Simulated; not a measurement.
## Defect calculation: Mo on the Ti site (Mo_Ti) in metastable TiSi2 (Cmcm)

Level of theory: PBE, PAW (plane waves to 420 eV). Details: 144-site cell; 3×3×4 shifted k-points; start: the Ti site; no Hubbard U; not converged in cell size; the relaxation kept the symmetry of the starting site; flagged in the runs: a host that isn't quite at rest in this cell.

Neighbours after relaxation, in Å: of the Mo atom: Si 2.60, Si 2.60, Si 2.60, Si 2.60, Si 2.64, Si 2.64, Si 2.64, Si 2.64 (the shell may go on).

Formation energies E_f are those of the neutral cell. Chemical conditions: Si-rich (Δμ(Ti) = -1.70 eV, Δμ(Mo) = -1.49 eV, bounded by tetragonal MoSi2; only phases computed here count, gases as isolated molecules at 0 K); Ti-richest allowed (Δμ(Ti) = -1.40 eV, Δμ(Mo) = -1.19 eV, bounded by TiSi (Pnma), tetragonal MoSi2; only phases computed here count, gases as isolated molecules at 0 K). Reference phases: Mo: bcc Mo, Ti: hcp Ti.

| charge | moment (μB) | largest move off a lattice site (Å) | E_f, Si-rich (eV) | E_f, Ti-richest allowed (eV) |
|---|---|---|---|---|
| 0 | not spin-polarised | 0.07 | 1.04 | 1.04 |

Flagged in the runs: a host that isn't quite at rest in this cell.

All states together cost about 110 core-minutes (a rough figure).
